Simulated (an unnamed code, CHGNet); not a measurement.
MgO2H2 (P-3m1, No. 164): properties by level of theory

```csv
level (code),lattice parameter a (Å),c axis length (Å)
CHGNet-r²SCAN (CHGNet),(withheld),4.616
PBE (unnamed code),(withheld),4.832
PBE-D3(BJ) (unnamed code),3.159,4.609
r²SCAN+rVV10 (unnamed code),3.134,4.613
Hartree–Fock (unnamed code),3.143,5.302
```

Problem. Fill in the missing entries.

Solution. 
- CHGNet-r²SCAN (CHGNet), lattice parameter a (Å): 3.139
- PBE (unnamed code), lattice parameter a (Å): 3.191

The unnamed code's density-functional and Hartree–Fock values are scalar-relativistic unless marked +SOC, with PAW data made under PBE.

Static lattice: no zero-point or thermal effects.
